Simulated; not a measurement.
Stackings of MoS2 on WS2

Shifts are of the upper layer in fractions of its own cell; each row is held in its registry by symmetry or ends near it. The vacuum step is the top level less the bottom one. Sheets (WS2 trigonal-prismatic (1H); MoS2 trigonal-prismatic (1H); layers strained to one cell).

Methods: PBE+D3(BJ) (plane waves to 420 eV, PAW); PBE (plane waves to 420 eV, PAW); r2SCAN (plane waves to 500 eV, PAW). Geometries and values that name no level are of the first. Spin–orbit coupling is left out; the runs are not spin-polarised; with elements this heavy it can move edges by tenths of an eV. A dipole correction is on.

| registry and contact | space group | spacing (Å) | energy over the lowest (meV/Å²) | vacuum step (eV) | PBE gap (eV) |
|---|---|---|---|---|---|
| antiparallel, no shift; facing atoms over hollows or bridges | P3m1 | 2.94 | 0.0 | +0.04 | 1.18 |
| antiparallel, shifted by (1/3,2/3); facing S atop S | P3m1 | 3.49 | 10.2 | +0.02 | 1.39 |
| antiparallel, shifted by (2/3,1/3); facing atoms over hollows or bridges | P3m1 | 2.97 | 2.3 | +0.04 | 1.17 |
| parallel, no shift; facing S atop S | P3m1 | 3.52 | 10.7 | +0.02 | 1.40 |
| parallel, shifted by (1/3,2/3); facing atoms over hollows or bridges | P3m1 | 2.90 | 0.1 | -0.04 | 1.09 |
| parallel, shifted by (2/3,1/3); facing atoms over hollows or bridges | P3m1 | 2.90 | 0.0 | +0.12 | 1.17 |
